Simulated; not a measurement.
## RbBr: band gap against strain

RbBr (rock salt, Fm-3m, 43.201 Å³/atom at rest) under an equal strain ε in the (001) plane with the normal axis free, as in a coherent film. PBE in a plane-wave DFT program (PAW, default set), 420 eV, 8×8×8 Γ-centred mesh, Fermi-Dirac smearing 0.05 eV; ions are relaxed within the symmetry of each cell. Gaps are the smallest over the k-mesh and a band path, without spin-orbit coupling; in all rows the valence edge lies at Γ and the conduction edge at Γ.

Here s stands for strain and Eg for gap.

```
strain (%)  gap (eV)
----------  --------
0.00           4.191
0.50           4.168
1.00           4.145
1.50           4.123
3.00               ?
```

The 4 complete rows are fitted with a straight line, Eg against s. Means: s 0.75000, Eg 4.1567. About the means, the sum of products is -0.056750 and the sum of squares of s is 1.2500; the slope is their ratio. Least squares gives Eg = 4.1908 - 0.04540·s. Residuals (row less fit): 0.0002, -0.0001, -0.0004, 0.0003; standard error 0.0004 (degrees of freedom: 2). Over these rows the gap moves by -4.5 ± 0.03 eV per unit strain.

Task: What does the fit predict for Eg at s = 3.00, and how far is the calculated value from it?

Result: Eg = 4.1908 - 0.04540 × 3.0 = 4.0546 eV. The calculation gives 4.059 eV, 0.0044 eV above the prediction (3.3 % of the range of Eg in the table). The row lies outside the fitted rows, so this is an extrapolation. The fitted rows scatter only by rounding.

One order more, fitted to all 7 runs of the series, follows each within 0.001, so the miss is the next term of a smooth law. Spin-orbit coupling is left out, which can shift this property for RbBr. Rows are the converged runs of the series near zero and its far end; series whose fitted rows scatter by over a few per cent of the range, as at a crossing or softening among them, aren't shown in this form. Most that stay on the fit to the last digits aren't either.
